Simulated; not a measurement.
Given:

```yaml
crystal:
  lattice:
    - [3.23546, 0.00000, 0.00000]
    - [0.00000, 3.23546, 0.00000]
    - [1.61773, -1.61773, 2.26049]
  atoms:
    - { symbol: N, position: [0.25000, 0.25000, 0.50000] }
    - { symbol: Ga, position: [0.00000, 0.00000, 0.00000] }
```

A single point on GaN with a change (biaxial strain +0.59 %, plane normal [001], relaxed out of plane), its geometry relaxed with PBE.

Computed with DFT with PBE, PAW potentials and a 420 eV plane-wave cutoff, spin-orbit coupling included, earlier PAW set. Settings: 12×12×12 k-points, 0.05 eV Fermi–Dirac smearing.

Estimate the pressure.

-0.98 GPa.

Estimate the gap character.

Direct at Γ.

What width of the top valence band does the calculation give?

3.48 eV.

Single points use the geometry relaxed with PBE. Stability against distortions was not tested. The cell was made from GaN in the zinc blende structure (space group F-43m, No. 216) by this change: biaxial strain +0.59 %, plane normal [001], relaxed out of plane. This is not the structure that GaN has at room temperature and ambient pressure.
